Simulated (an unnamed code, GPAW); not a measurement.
A GPAW input for a self-consistent single point of MgSb (R-3m, 2 atoms in the cell) (DFT LDA (Perdew-Wang 92), plane waves, GPAW PAW datasets LDA (gpaw-data 1.0.1)):

```python
from ase import Atoms
from ase.units import GPa
from gpaw import GPAW, PW

atoms = Atoms(['Mg', 'Sb'],
              cell=[[1.919540, 1.108247, 4.018313],
                    [-1.919540, 1.108247, 4.018313],
                    [0.000000, -2.216494, 4.018313]],
              scaled_positions=[[0.000000, 0.000000, 0.000000],
                                [0.500000, 0.500000, 0.500000]],
              pbc=True)

calc = GPAW(mode=PW(850),
            xc='LDA',
            kpts={'size': (12, 12, 12), 'gamma': True},
            occupations={'name': 'methfessel-paxton', 'width': 0.136, 'order': 0},
            nbands=-6,
            convergence={'forces': 0.001},
            symmetry={'symmorphic': False, 'tolerance': 0.0005},
            maxiter=120)

atoms.calc = calc

energy = atoms.get_potential_energy()
print('Energy (eV):', round(energy, 6))
forces = atoms.get_forces()
print('Forces (eV/Ang):')
print(forces.round(5))
stress = atoms.get_stress()
print('Stress (GPa, Voigt):', (stress / GPa).round(4))
```

Task: Write the same calculation as an input for the unnamed code.

Result: This is the input that was run; spellings and numerical settings could be chosen otherwise.

Unnamed-code input:
```yaml
# MgSb
crystal:
  lattice:
    - [1.919540, 1.108247, 4.018313]
    - [-1.919540, 1.108247, 4.018313]
    - [0.000000, -2.216494, 4.018313]
  atoms:
    - { symbol: Mg, position: [0.000000, 0.000000, 0.000000] }
    - { symbol: Sb, position: [0.500000, 0.500000, 0.500000] }
kpoints:
  mp_grid: { grid: [12, 12, 12] }
hamiltonian:
  xc: lda
  pseudopotentials: { paw: { folder: ./paw }, kind: paw }
scf:
  occupations: { method: gaussian, width: 0.01 Ry }
output:
  forces: true
  eigenvalues: true
  stress: true
```

Basis settings and potentials, where a program has them, do not carry over. This input uses DFT, LDA (PW92), plane waves, PAW files made with PBE. LDA parametrisations can differ slightly between programs. The width in Ry is rounded to four decimals. Both were run: pressure -3.27 GPa in GPAW and -3.16 in the unnamed code. The unnamed code's pressure is the one without its finite-basis correction.

On the unnamed code: the starting cell comes from a database of computed structures (which also holds hypothetical and non-ambient phases and stackings), without a prior relaxation at this level. With a pressure of about -3 GPa the cell is away from its equilibrium volume at this level.

On GPAW: the starting cell comes from a database of computed structures (which also holds hypothetical and non-ambient phases and stackings), without a prior relaxation at this level. With a pressure of about -3 GPa the cell is away from its equilibrium volume at this level.
